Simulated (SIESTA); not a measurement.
Input and output of a relaxation of cell and atoms for KNbO₃ (P4mm, 5 atoms in the cell) (SIESTA).

Computed with GGA PBE, numerical atomic orbitals DZP, PseudoDojo PBE standard norm-conserving potentials (rewritten from UPF to PSML) run with SIESTA 5.4.2.

```
CELL_PARAMETERS angstrom
      4.06273     0.00000     0.00000
      0.00000     4.06273     0.00000
      0.00000     0.00000     4.16126
ATOMIC_POSITIONS crystal
  K  0.50000 0.50000 0.49995
  Nb 0.00000 0.00000 0.01492
  O  0.50000 0.00000 0.97414
  O  0.00000 0.50000 0.97414
  O  0.00000 0.00000 0.47165
```

Reference input (self-consistent single point, DFT, GGA PBE, numerical atomic orbitals DZP, PseudoDojo PBE standard norm-conserving potentials (rewritten from UPF to PSML)): XC.functional = GGA; XC.authors = PBE; potentials = PseudoDojo PBE standard; PAO.BasisSize = DZP; PAO.EnergyShift = 0.01 Ry; MeshCutoff = 300 Ry; kgrid.MonkhorstPack = 7 7 7; OccupationFunction = FD; ElectronicTemperature = 10 K; MaxSCFIterations = 150; SCF.Mixer.Method = Pulay; SCF.Mixer.Weight = 0.1. This run's input differs from it in these lines:

```diff
@@ -45,2 +45,7 @@
 Diag.ParallelOverK           true
+MD.TypeOfRun                 Broyden
+MD.Steps                     40
+MD.MaxForceTol               0.02 eV/Ang
+MD.VariableCell              true
+MD.MaxStressTol              0.05 GPa
 WriteForces                  true
```

Output (repeated stretches shortened):

```
        iscf     Eharris(eV)        E_KS(eV)     FreeEng(eV)     dDmax    Ef(eV) dHmax(eV)
   scf:    1    -3810.772839    -3847.993092    -3847.993092  0.649720 -4.439774 18.159414
   scf:    2    -3862.404076    -3855.604066    -3855.604066  0.075863 -6.141328 14.248193
   scf:    3    -3860.768237    -3864.399964    -3864.399964  0.221591 -5.541324  4.003823
   scf:    4    -3858.074510    -3863.380562    -3863.380562  0.153599 -4.727989  6.901208
   scf:    5    -3866.426246    -3865.241706    -3865.241706  0.093425 -6.337356  2.224865
   [... 7 lines left out ...]
   scf:   13    -3865.486975    -3865.486972    -3865.486972  0.000235 -5.929268  0.000684
   scf:   14    -3865.486972    -3865.486972    -3865.486972  0.000022 -5.929571  0.000586
   scf:   15    -3865.486972    -3865.486972    -3865.486972  0.000011 -5.929397  0.000042
   scf:   16    -3865.486972    -3865.486972    -3865.486972  0.000001 -5.929410  0.000011
SCF Convergence by DM+H criterion
max |DM_out - DM_in|         :     0.0000005075
max |H_out - H_in|      (eV) :     0.0000110145
SCF cycle converged after 16 iterations

Using DM_out to compute the final energy and forces

siesta: E_KS(eV) =            -3865.4870

siesta: E_KS - E_eggbox =     -3865.4870

siesta: Atomic forces (eV/Ang):
     1   -0.000000    0.000000    0.003940
     2    0.000000   -0.000000    0.292006
     3   -0.000000   -0.000000    0.070244
     4   -0.000000   -0.000000    0.070244
     5   -0.000000    0.000000   -0.445055
   Tot   -0.000000   -0.000000   -0.008622
   Max    0.445055
   Res    0.139815    sqrt( Sum f_i^2 / 3N )
   Max    0.445055    constrained

Stress tensor Voigt[x,y,z,yz,xz,xy] (kbar):       27.46       27.46       25.11       -0.00        0.00        0.00
   [... lines left out ...]
siesta: Pressure (static):        -26.67647035  kBar
siesta: Pressure (total):        -26.67647035  kBar
No target stress found, assuming hydrostatic MD.TargetPressure.
Target stress (kBar)
outcell: Cell volume (Ang**3)        :     68.2290
        iscf     Eharris(eV)        E_KS(eV)     FreeEng(eV)     dDmax    Ef(eV) dHmax(eV)
siesta: Pressure (static):         -0.09190705  kBar
siesta: Pressure (total):         -0.09190705  kBar
outcell: Cell volume (Ang**3)        :     68.2290
siesta: FreeEng =     -3865.501812
   [... lines left out ...]
siesta:     0.000121   -0.000000    0.000001
siesta:    -0.000000    0.000122   -0.000000
siesta:     0.000001   -0.000000   -0.000072

siesta: Cell volume =         68.228973 Ang**3

siesta: Pressure (static):
siesta:                Solid            Molecule  Units
siesta:          -0.00000062         -0.00000206  Ry/Bohr**3
siesta:          -0.00005736         -0.00018951  eV/Ang**3
siesta:          -0.09190705         -0.30362938  kBar
```

The run converged. 

Summary of the result:
Free energy E − TS: -3865.5018 eV
Top of the valence band (on the code's own zero): -6.71 eV
Gap on the k-point mesh: 1.32 eV
Pressure: -0.01 GPa
Largest force (vector length): 0.008 eV/Å
Final cell: a = b = 4.0315 Å, c = 4.1980 Å, α = β = γ = 90.00°
Final volume per atom: 13.65 Å³
Relaxation steps: 17

The starting cell comes from a database of computed structures (which also holds hypothetical and non-ambient phases and stackings), without a prior relaxation at this level. Its lattice was rescaled by a random factor within 2.5 % of one. Values carry the incompleteness of an atom-centred basis. The basis of the alkali or alkaline-earth atoms may lack their empty d shell, which can raise the gap.

Cost on one core of a shared machine: roughly 10 min.
